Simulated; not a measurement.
```yaml
crystal:
  lattice:
    - [3.89389, 0.00000, 0.00000]
    - [0.00000, 5.50491, 0.00000]
    - [0.00000, 0.00000, 28.24037]
  atoms:
    - { symbol: Ga, position: [0.00000, 0.99318, 0.00429] }
    - { symbol: P, position: [0.50000, 0.23364, 0.00086] }
    - { symbol: Ga, position: [0.50000, 0.47329, 0.07036] }
    - { symbol: P, position: [0.00000, 0.72330, 0.07009] }
    - { symbol: Ga, position: [0.00000, 0.97535, 0.13915] }
    - { symbol: P, position: [0.50000, 0.22529, 0.13941] }
    - { symbol: Ga, position: [0.50000, 0.47494, 0.20818] }
    - { symbol: P, position: [0.00000, 0.72495, 0.20818] }
    - { symbol: Ga, position: [0.00000, 0.97535, 0.27722] }
    - { symbol: P, position: [0.50000, 0.22529, 0.27695] }
    - { symbol: Ga, position: [0.50000, 0.47329, 0.34601] }
    - { symbol: P, position: [0.00000, 0.72330, 0.34628] }
    - { symbol: Ga, position: [0.00000, 0.99318, 0.41208] }
    - { symbol: P, position: [0.50000, 0.23364, 0.41551] }
    - { symbol: Mg, position: [0.50000, 0.50648, 0.48690] }
    - { symbol: S, position: [0.00000, 0.77535, 0.48616] }
    - { symbol: Mg, position: [0.00000, 0.01683, 0.56027] }
    - { symbol: S, position: [0.50000, 0.27997, 0.56159] }
    - { symbol: Mg, position: [0.50000, 0.51745, 0.63483] }
    - { symbol: S, position: [0.00000, 0.78142, 0.63422] }
    - { symbol: Mg, position: [0.00000, 0.01655, 0.70818] }
    - { symbol: S, position: [0.50000, 0.28047, 0.70818] }
    - { symbol: Mg, position: [0.50000, 0.51745, 0.78154] }
    - { symbol: S, position: [0.00000, 0.78142, 0.78215] }
    - { symbol: Mg, position: [0.00000, 0.01683, 0.85610] }
    - { symbol: S, position: [0.50000, 0.27997, 0.85477] }
    - { symbol: Mg, position: [0.50000, 0.50648, 0.92947] }
    - { symbol: S, position: [0.00000, 0.77535, 0.93021] }
```

Values marked by level come from PBE (plane waves to 420 eV, PAW); HSE06 (plane waves to 420 eV, PAW). Geometries and values that name no level are of the first. Spin–orbit coupling is left out; PBE gaps are too small against experiment. Its k-point mesh 6×5×1, Fermi–Dirac width 0.01 eV. HSE06 ran on meshes of its own (4×3×1, 5×4×5); its edges and gaps are taken over the mesh and over extra points off it, mostly where PBE has its edges.

**Question.** This cell holds two materials in layers. Name them, and give its gap and band alignment.

**Answer.** A (110) superlattice of 7 layers of GaP and 7 of MgS (both in the zinc blende type), in-plane lattice that of GaP; the cell holds Ga7P7Mg7S7 (MgS held in this type, which need not be the stable form). Offsets are the edge of MgS less that of GaP.
The strain of bulk MgS held on this lattice, in plane and along the normal is -3.36 and -3.39 %, then +3.28 %, the PBE gap of the superlattice over the mesh and listed points off it is 1.60 eV and the HSE06 gap of the superlattice over the mesh and listed points off it is 2.42 eV. The valence offset, MgS less GaP (PBE) is -1.66 eV and the valence offset, MgS less GaP (HSE06 edges on the PBE line-up) comes out as -1.96 eV.
